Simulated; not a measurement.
## A computed series for GeO2: point defects

Base system: an 18-atom supercell of GeO₂ (space group P3_121, No. 152; a = 4.9907 Å, c = 5.6919 Å) at its relaxed geometry.

One neutral defect a cell, atoms relaxed at fixed cell.

The values are results of plane-wave PAW DFT at the PBEsol level (unnamed code 420 eV), no SOC, not measurements.

```json
[
 {"case": "perfect supercell", "total moment of the cell": "–", "largest displacement of a host atom from its site in the perfect cell": "–", "gap of the supercell": "3.36 eV", "pressure": "0.0 GPa"},
 {"case": "Zn on a Ge site", "total moment of the cell": "2.0 μB", "largest displacement of a host atom from its site in the perfect cell": "0.49 Å", "gap of the supercell": "zero", "pressure": "-0.4 GPa"},
 {"case": "H interstitial (started 2.00 Å from the nearest host atom)", "total moment of the cell": "0.1 μB", "largest displacement of a host atom from its site in the perfect cell": "0.36 Å", "gap of the supercell": "zero", "pressure": "2.0 GPa"},
 {"case": "Si on a Ge site", "total moment of the cell": "0.0 μB", "largest displacement of a host atom from its site in the perfect cell": "0.25 Å", "gap of the supercell": "3.56 eV", "pressure": "-0.5 GPa"}
]
```

Other magnetic orders, which the real material may have, were not ruled out. The cell is small, so the values are those of an ordered compound at a high defect concentration; dilute-limit values will differ. The mesh was chosen for an insulator and is coarse for the gapless case. Seeded moments were not kept for H interstitial (started 2.00 Å from the nearest host atom) and Si on a Ge site. Gaps under 0.05 eV, about the width of the smearing, are given as zero.
